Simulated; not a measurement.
A structure of AlN-ML on AlN-ML (facing Al atop Al, which symmetry holds and which is mostly a maximum against sliding; AlN-ML a predicted or substrate-bound sheet, here free) off equilibrium:

```xyz
4
Lattice="3.1214 0.0000 0.0000 -1.5607 2.7032 0.0000 0.0000 0.0000 21.3500" Properties=species:S:1:pos:R:3 pbc="T T T"
Al     0.0000     1.8022     9.0000
N      1.5607     0.9011     9.0000
Al     0.0000     1.8022    12.3500
N      0.0000     0.0000    12.3500
```

Calculation: PBE+D3(BJ) (plane waves to 420 eV, PAW). Scalar-relativistic, without spin–orbit coupling. Its k-point mesh 12×12×1, Fermi–Dirac width 0.01 eV. A dipole correction is on.

What forces act on the atoms (eV/Å, in the order given)?


| atom | Fx | Fy | Fz |
|---|---|---|---|
| Al1 | 0.000 | 0.000 | -0.019 |
| N2 | 0.000 | 0.000 | -0.103 |
| Al3 | 0.000 | 0.000 | 0.019 |
| N4 | 0.000 | 0.000 | 0.104 |
